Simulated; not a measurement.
A structure of (Hf,Ce)O2 alloy cell Ce7HfO16 (polar orthorhombic (Pca2_1) start) off equilibrium:

```yaml
crystal:
  lattice:
    - [5.45837, -0.00654, 0.01981]
    - [-0.01215, 10.86150, -0.06463]
    - [0.01931, -0.03200, 5.44197]
  atoms:
    - { symbol: Ce, position: [0.50232, 0.37798, 0.30159] }
    - { symbol: Ce, position: [0.49669, 0.87318, 0.28481] }
    - { symbol: Ce, position: [0.00275, 0.37748, 0.79789] }
    - { symbol: Ce, position: [0.99222, 0.87327, 0.78748] }
    - { symbol: Ce, position: [0.49693, 0.12520, 0.79166] }
    - { symbol: Hf, position: [0.47978, 0.63190, 0.78172] }
    - { symbol: Ce, position: [0.99790, 0.12613, 0.29144] }
    - { symbol: Ce, position: [0.00325, 0.62651, 0.29444] }
    - { symbol: O, position: [0.80885, 0.47909, 0.10630] }
    - { symbol: O, position: [0.74870, 0.98992, 0.04176] }
    - { symbol: O, position: [0.72053, 0.51290, 0.60501] }
    - { symbol: O, position: [0.74214, 0.00437, 0.54101] }
    - { symbol: O, position: [0.24092, 0.99520, 0.53493] }
    - { symbol: O, position: [0.23697, 0.50289, 0.53963] }
    - { symbol: O, position: [0.24811, 0.00403, 0.03580] }
    - { symbol: O, position: [0.30805, 0.51348, 0.02404] }
    - { symbol: O, position: [0.25340, 0.24844, 0.54930] }
    - { symbol: O, position: [0.26897, 0.74334, 0.55695] }
    - { symbol: O, position: [0.24576, 0.25757, 0.05108] }
    - { symbol: O, position: [0.23173, 0.75315, 0.04209] }
    - { symbol: O, position: [0.74427, 0.24098, 0.03929] }
    - { symbol: O, position: [0.71996, 0.73046, 0.01062] }
    - { symbol: O, position: [0.75490, 0.25748, 0.54113] }
    - { symbol: O, position: [0.75488, 0.75505, 0.52202] }
```

All values below come from PBE (plane waves to 420 eV, PAW). Scalar-relativistic, without spin–orbit coupling; the runs are not spin-polarised; cerium has no Hubbard term. Its k-point mesh 4×2×4, Fermi–Dirac width 0.01 eV.

Question: What forces act on the atoms (eV/Å, in the order given), and what is the pressure?

Answer: 
| atom | Fx | Fy | Fz |
|---|---|---|---|
| Ce1 | 0.072 | 0.030 | 0.062 |
| Ce2 | -0.003 | -0.024 | -0.007 |
| Ce3 | 0.031 | 0.032 | 0.079 |
| Ce4 | -0.003 | -0.005 | -0.015 |
| Ce5 | -0.014 | 0.057 | 0.009 |
| Hf6 | 0.063 | 0.022 | -0.042 |
| Ce7 | 0.007 | 0.014 | 0.024 |
| Ce8 | -0.058 | -0.125 | 0.052 |
| O9 | 0.016 | 0.019 | -0.004 |
| O10 | 0.011 | 0.014 | 0.010 |
| O11 | 0.189 | -0.161 | -0.181 |
| O12 | 0.005 | 0.003 | -0.001 |
| O13 | 0.016 | -0.002 | -0.012 |
| O14 | -0.081 | -0.120 | -0.110 |
| O15 | -0.001 | -0.016 | 0.014 |
| O16 | -0.181 | -0.162 | 0.124 |
| O17 | -0.008 | 0.006 | -0.022 |
| O18 | -0.129 | 0.140 | -0.102 |
| O19 | -0.015 | -0.056 | -0.015 |
| O20 | -0.099 | 0.155 | 0.094 |
| O21 | -0.013 | -0.033 | -0.003 |
| O22 | 0.109 | 0.169 | 0.163 |
| O23 | -0.003 | -0.059 | -0.011 |
| O24 | 0.088 | 0.102 | -0.103 |

Pressure: -0.05 GPa.
